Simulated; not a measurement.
Start from AlAs in the zinc blende structure (space group F-43m, No. 216; a = 5.678 Å).

Perturbation: a fraction x = 0.75 of the Al sites is given to In, ordered in a cell of 8 atoms (starting symmetry I-42m) and fully relaxed.

The other end (x = 1) is InAs in the zinc blende structure (space group F-43m, No. 216): 28.50 Å³/atom, gap 0.08 eV.

Levels (PAW): r2SCAN (500 eV, scalar-relativistic without spin-orbit coupling); HSE06 (420 eV, scalar-relativistic without spin-orbit coupling).

The geometry is relaxed with r2SCAN.

* **r2SCAN band gap**: 0.67 eV

Q: What does HSE06 give at this geometry for the band gap?

A: The band gap goes up by 0.27 eV (0.67 eV → 0.94 eV).

Single points use the geometry relaxed with r2SCAN. Each cell is one ordered arrangement of few atoms, which overstates ordering effects compared with a random alloy. Whether these cells are dynamically stable was not tested. The zero or small gap of InAs can change with the level of theory.
